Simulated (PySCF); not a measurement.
PySCF 2.14.0, WB97X/def2-svp, df: Si(Me)(Et)3 (CC[Si](C)(CC)CC), 26 atoms. The geometry is a generated start, not checked to be a minimum at this level.

```json
{
 "task": "energy and gradient",
 "method": "wb97x",
 "basis": "def2-svp",
 "two_electron_scheme": "density fitting",
 "mol.max_memory": "7000 MB",
 "mf.init_guess": "minao (default)",
 "mf.DIIS": "CDIIS (default)",
 "mf.diis_space": "8 (default)",
 "mf.conv_tol": "1e-09 (default)",
 "basis functions (reference run)": "206",
 "grid points (reference run)": "2013120"
}
```

```xyz
26

C      1.4379     2.2418    -0.5109
C      1.3282     0.9097    -1.2468
Si     0.2400    -0.4099    -0.3768
C      0.7338    -2.1172    -1.0766
C      0.5560    -0.3724     1.5140
C     -0.2285    -1.4298     2.2866
C     -1.6204    -0.1467    -0.7639
C     -2.2152     1.1416    -0.2030
H      1.8741     2.0983     0.4744
H      2.0676     2.9374    -1.0634
H      0.4592     2.6974    -0.3857
H      2.3328     0.5071    -1.3833
H      0.9354     1.0923    -2.2486
H      1.7668    -2.3549    -0.8385
H      0.1115    -2.9104    -0.6763
H      0.6327    -2.1425    -2.1571
H      1.6203    -0.5164     1.7069
H      0.3031     0.6111     1.9133
H      0.0055    -1.3867     3.3494
H     -1.2986    -1.2779     2.1689
H      0.0145    -2.4259     1.9258
H     -1.7677    -0.1581    -1.8447
H     -2.1894    -0.9931    -0.3721
H     -1.7449     2.0103    -0.6577
H     -3.2839     1.1954    -0.4064
H     -2.0709     1.1993     0.8723
```

Yardstick: the run with mf.grids.level = 8, which is not proven converged either. Each setting ran once; only counts and results are compared.

Measured:

```json
[
 {"setting": "the reference", "grid points": "2013120", "energy against the reference": "—", "difference in forces (largest component)": "—"},
 {"setting": "mf.grids.level = 6", "grid points": "1133344", "energy against the reference": "+0.0012 meV/atom", "difference in forces (largest component)": "0.43 meV/Å"},
 {"setting": "mf.grids.level = 5", "grid points": "768120", "energy against the reference": "−0.0023 meV/atom", "difference in forces (largest component)": "0.97 meV/Å"},
 {"setting": "mf.grids.level = 4", "grid points": "511920", "energy against the reference": "−0.013 meV/atom", "difference in forces (largest component)": "0.94 meV/Å"},
 {"setting": "mf.grids.level = 3 (default)", "grid points": "294552", "energy against the reference": "−0.011 meV/atom", "difference in forces (largest component)": "3.9 meV/Å"},
 {"setting": "mf.grids.level = 1", "grid points": "87168", "energy against the reference": "−0.32 meV/atom", "difference in forces (largest component)": "15 meV/Å"},
 {"setting": "mf.grids.level = 0", "grid points": "20392", "energy against the reference": "+94 meV/atom", "difference in forces (largest component)": "68 meV/Å"}
]
```

How far does the result lie from the reference with mf.grids.level = 2?

grid points: 187080; energy against the reference: +0.022 meV/atom; difference in forces (largest component): 4.2 meV/Å. Total energies are compared; such shifts often cancel in part in energy differences. The gradients leave out the derivatives of the grid weights.
